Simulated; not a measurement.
**AlN, response to strain**

The parent structure is AlN in the zinc blende structure (space group F-43m, No. 216; a = 4.3777 Å). Axes: x, y, z lie along the cube axes.

Strains are applied to the cell and any free atomic positions relax; under biaxial strain the out-of-plane vector relaxes too.

Calculations: PBEsol/PAW, spin-orbit coupling left out.

Candidates:
(a) tensor shear ε_yz = +3.77 %
(b) strain tensor (xx, yy, zz, yz, xz, xy) = (+1.62, +1.75, −0.43, −0.65, −0.56, −0.38) %
(c) isotropic strain −1.26 %
(d) biaxial strain +2.35 %, plane normal [111], relaxed out of plane
(e) uniaxial strain ε_yy = −1.47 %

Notes on the quantities. energy relative to the base: free energy F.

Q: Order them by energy relative to the base, highest first.

A: (a) tensor shear ε_yz = +3.77 % (+33 meV/atom), (d) biaxial strain +2.35 %, plane normal [111], relaxed out of plane (+17 meV/atom), (c) isotropic strain −1.26 % (+9.7 meV/atom), (b) strain tensor (xx, yy, zz, yz, xz, xy) = (+1.62, +1.75, −0.43, −0.65, −0.56, −0.38) % (+8.7 meV/atom), (e) uniaxial strain ε_yy = −1.47 % (+2.0 meV/atom)

No phonon test of stability was made. This is not the structure that AlN has at room temperature and ambient pressure.
